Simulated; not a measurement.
The reference is Mg2Ge in the anti-fluorite structure (space group Fm-3m, No. 225; a = 6.421 Å). Axes: x, y, z lie along the cube axes.

The values are results of an electronic-structure code, PBE, PAW, cutoff 420 eV, spin-orbit coupling left out, earlier PAW set, not measurements.

For the base:

| Item | Result |
|---|---|
| Valley order | X along ⟨100⟩ 0.17 eV; L along ⟨111⟩ 0.94 eV; Γ 0.95 eV |

The change: uniaxial stress, 5 GPa tension along z, with the cell and atoms free to relax against it.

Problem. Estimate the effect on the valley order and energy relative to the base.

Solution. The valley order (the lowest conduction-band minima on the path, energy above the VBM, named in the base's zone) changes from X along ⟨100⟩ 0.17 eV; L along ⟨111⟩ 0.94 eV; Γ 0.95 eV to X along [100] 0.02 eV; X along [001] 0.27 eV; L along [1-11] 0.58 eV; Γ 0.60 eV; the energy goes up by 19 meV/atom.

The levels and masses belong to the bands next to the band gap. Load acts through the strain it causes; cell and atoms are relaxed under it. Stability under load was not tested beyond the relaxation. All final runs are without spin polarisation.
